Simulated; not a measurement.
Start from Mg$_{2}$Si (space group Fm-3m, No. 225; a = 6.3261 Å). Axes: x, y, z lie along the cube axes.

Now apply this change: tensor shear ε_xy = −0.46 % (engineering shear γ = -0.0092), atoms relaxed at fixed cell.

Levels (PAW): PBEsol (420 eV, spin-orbit coupling left out); r2SCAN (500 eV, no spin-orbit coupling); HSE06 (420 eV, spin-orbit coupling left out).

One geometry, relaxed with PBEsol, under each level:

| level | band gap | lowest conduction level above the VBM at special points | pressure |
|---|---|---|---|
| PBEsol | 0.08 eV | X 0.08 eV; T 0.09 eV; Σ₀ 0.58 eV; F₂ 0.58 eV | 0.00 GPa |
| r2SCAN | 0.40 eV | X 0.40 eV; T 0.41 eV; Σ₀ 0.93 eV; F₂ 0.93 eV | 0.34 GPa |
| HSE06 | 0.52 eV | X 0.52 eV; T 0.53 eV; Σ₀ 1.07 eV; Γ 2.54 eV | – |

Single points use the geometry relaxed with PBEsol. Their cutoffs differ, which shifts pressures a little. HSE06 gaps are upper bounds (no full band path). The cells carry an imposed strain or load. Whether these cells are dynamically stable was not tested. A zero or small gap of Mg2Si can be the functional's error rather than a property of the material. Labels are those of the standard path for the cell's own space group.
